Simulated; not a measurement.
Coverage and cell size: F on the (110) surface of bcc Ta, one adsorbate a cell (1x1, 2x1 and 2x2 cells), in each cell the lowest of the starts that converged. Energies against ½ F2(g), without dispersion, zero-point or thermal terms; small cells hold the layer to their symmetry. A negative adsorption energy means that the adsorbate is more stable on the surface than in its reference.

Method: PBE (plane waves to 420 eV, PAW).

| area an adsorbate, end state | atoms | E_ads (eV) | height (Å) | Δ work function (eV) | rough cost |
|---|---|---|---|---|---|
| 8 Å², bonded to 3 Ta | 5 | -4.52 | 1.43 | -0.13 | roughly 70 core-seconds |
| 16 Å², bonded to 3 Ta | 9 | … | 1.39 | -0.31 | around 5 core-minutes (rough) |
| 31 Å², bonded to 3 Ta | 17 | -4.52 | 1.41 | -0.27 | about 4 core-minutes (a rough figure) |

Q: Some entries are withheld; supply them.

A: 
- 16 Å², bonded to 3 Ta, E_ads (eV): -4.54
